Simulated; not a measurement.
## Amorphous Si24O47F2

Preparation: random packing, a CHGNet melt and quench, and a DFT relaxation. O and F atoms were pushed apart under 1.9 Å during the dynamics, to hinder bonds among them. The hot cell started wider than the set density and was brought back towards it in steps. It is the lowest in DFT energy of 2 quenches. It is a model cell: composition and starting density were chosen by hand, and all elements were melted together. No dispersion term was used.

Methods: PBE, scalar-relativistic without spin-orbit coupling; r2SCAN, scalar-relativistic without spin-orbit coupling; HSE06, scalar-relativistic without spin-orbit coupling. Geometry, pressure, stress and energy are those of the PBE run. Its sampling: a 2×2×2 Γ-centred mesh; Fermi-Dirac width 0.02 eV; no spin polarisation. Other functionals are single points at the zone centre (r2SCAN at 500 eV; exact exchange cut at the cell's faces), free to take moments where seeds were set. At PBE the levels at the filled edge of the gap are localised (band-tail or defect states).

- Number of atoms in the cell: 73
- Density (volume relaxed, without dispersion): 2.31 g/cm^3
- Volume per atom: 14.43 Å³
- Pressure on a 2×2×2 Γ-centred mesh: 0.0 kbar
- Largest force and stress component on that mesh (the relaxation ran on the zone centre alone): 0.03 eV/Å and 0.0 GPa
- Energy relative to alpha cristobalite + SiF4 (I-43m) (lowest mix at this level among the phases computed, not always the ambient ones): 0.099 eV/atom
- Level gap on a 2×2×2 Γ-centred mesh (PBE): 5.21 eV
- Level gap at the zone centre (PBE): 5.23 eV
- Level gap at the zone centre (r2SCAN): 5.93 eV
- Level gap at the zone centre (HSE06): 7.09 eV

Cut-offs for bonds: Si-Si 2.60 Å, Si-O 1.90 Å, Si-F 2.02 Å, O-O 1.58 Å, O-F 1.48 Å, F-F 1.37 Å. Two cations that share two anions don't count as bonded, nor two that share one unless they lie closer than Si-Si 2.38 Å.

- Mean coordination of Si by anions: 4.00 (24 with 4)
- Mean coordination of O: 2.00 (47 with 2)
- Mean coordination of F: 1.00 (2 with 1)
- Mean Si-O bond: 1.637 Å (spread 0.016 Å, 94 counted)
- Mean Si-F bond: 1.587 Å (spread 0.004 Å, 2 counted)

Its density started from a set value of 2.21 g/cm³. The quench (nominally 480 K/ps over its main leg) was far faster than any real one, so the model tends to hold more defects than a real film. A cell of this size samples the disorder only roughly. Volume and shape were free in the relaxation.
